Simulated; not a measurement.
rock salt MgO, (110) cell, strained to NbN (held in plane at the lattice of NbN) (the substrate's cell is 0.2 % off cubic on its mesh, so the two in-plane strains differ): strain +4.01 and +3.83 % in plane, -1.28 % along the normal after relaxing.

```xyz
4
Lattice="3.1284 0.0000 0.0000 0.0000 4.4167 0.0000 0.0000 0.0000 2.9693" Properties=species:S:1:pos:R:3 pbc="T T T"
Mg     0.0000     0.0000     0.0000
O      0.0000     2.2083     0.0000
Mg     1.5642     2.2083     1.4847
O      1.5642     0.0000     1.4847
```

Levels used, each named beside its values: PBE (plane waves to 420 eV, PAW); HSE06 (plane waves to 420 eV, PAW). Geometries and values that name no level are of the first. No spin–orbit coupling; PBE gaps are too small against experiment. Its k-point mesh 10×7×11, Fermi–Dirac width 0.01 eV. HSE06 ran on meshes of its own (6×5×7); its edges and gaps are taken over the mesh and over extra points off it, mostly where PBE has its edges.

All levels ran on one geometry.

| level | mesh | gap (eV) | valence edge over the mean potential (eV) | conduction edge (eV) |
|---|---|---|---|---|
| PBE | 10×7×11 | 3.68 | 4.50 | 8.17 |
| HSE06 | 6×5×7 | 5.33 | 3.28 | 8.61 |
